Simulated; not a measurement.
System: MgO2H2 (P-3m1, No. 164). Method: LDA (PAW).

Numerical settings: plane-wave cutoff 520 eV, 12×12×8 k mesh (along the axes of the cell as run), Fermi–Dirac smearing 0.01 eV, scalar-relativistic PAW data made under PBE.

Properties against volume:

Shape and atoms are relaxed at each volume.

```csv
V (Å³/atom),P (GPa),direct gap at Γ (eV),c (Å),a (Å)
7.093,3.23,4.933,4.353,3.067
7.241,1.51,4.797,4.397,3.083
7.388,0.00,4.666,4.442,3.099
7.536,-1.27,4.541,4.490,3.113
7.684,-2.34,4.419,4.541,3.126
```

A straight line through the gaps at Γ against ln V gives a volume deformation potential dE_g(Γ)/d ln V of -6.4 eV: the gap at Γ widens under compression.

Note: the volume lies 9 % below that of the published cell.
